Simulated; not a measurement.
# Nb, response to strain

The reference is Nb in the bcc (W type) structure (space group Im-3m, No. 229; relaxed with 0.1 eV smearing).

```
Nb
1.0
   -1.65574     1.65574     1.65574
    1.65574    -1.65574     1.65574
    1.65574     1.65574    -1.65574
Nb
1
Direct
  0.00000   0.00000   0.00000
```

Cartesian axes are those of the cell as printed.

Strains are applied to the cell and any free atomic positions relax; under biaxial strain the out-of-plane vector relaxes too.

Calculations: PBE/PAW, no spin-orbit coupling.

Candidates:
(a) biaxial strain +2.50 %, plane normal [001], relaxed out of plane
(b) biaxial strain −3.00 %, plane normal [001], relaxed out of plane
(c) biaxial strain −1.00 %, plane normal [001], relaxed out of plane
(d) biaxial strain −0.50 %, plane normal [001], relaxed out of plane
(e) biaxial strain +3.00 %, plane normal [001], relaxed out of plane

**Question.** Order them by out-of-plane strain, highest first.

**Answer.** (b) biaxial strain −3.00 %, plane normal [001], relaxed out of plane (+3.28 %), (c) biaxial strain −1.00 %, plane normal [001], relaxed out of plane (+1.08 %), (d) biaxial strain −0.50 %, plane normal [001], relaxed out of plane (+0.54 %), (a) biaxial strain +2.50 %, plane normal [001], relaxed out of plane (-2.82 %), (e) biaxial strain +3.00 %, plane normal [001], relaxed out of plane (-3.38 %)

Whether these cells are dynamically stable was not tested. The final runs are not spin-polarised.
